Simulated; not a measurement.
## CsPbBr3, response to strain

The reference is CsPbBr₃ in the cubic perovskite structure (space group Pm-3m, No. 221).

```
CELL_PARAMETERS angstrom
      5.87207     0.00000     0.00000
      0.00000     5.87207     0.00000
      0.00000     0.00000     5.87207
ATOMIC_POSITIONS crystal
  Cs 0.00000 0.00000 0.00000
  Pb 0.50000 0.50000 0.50000
  Br 0.50000 0.00000 0.50000
  Br 0.00000 0.50000 0.50000
  Br 0.50000 0.50000 0.00000
```

Strains are applied to the cell and any free atomic positions relax.

Method: PBEsol (plane waves to 420 eV, PAW, no spin-orbit coupling).

| isotropic strain (%) | pressure (GPa) |
|---|---|
| -3 | 2.4 |
| -2.4 | 1.9 |
| -1.8 | ? |
| -1.2 | 0.9 |
| -0.6 | 0.4 |
| 0 | 0.0 |

Fit P = P₀ − Bδ + Cδ² with δ = (1 + ε)³ − 1 to the rows shown and predict the withheld row.

Least squares on the printed values gives P₀ = 0.0 GPa, B = 23.9 GPa, C = 44.5 GPa (largest residual 0.0 GPa); this predicts 1.4 GPa, and the run gives 1.3 GPa, in agreement.

No phonon test of stability was made. Many cubic perovskites are stable only at high temperature; tilts and polar distortions were not tested. This is not the structure that CsPbBr3 has at room temperature and ambient pressure.

The program is a first-principles code.
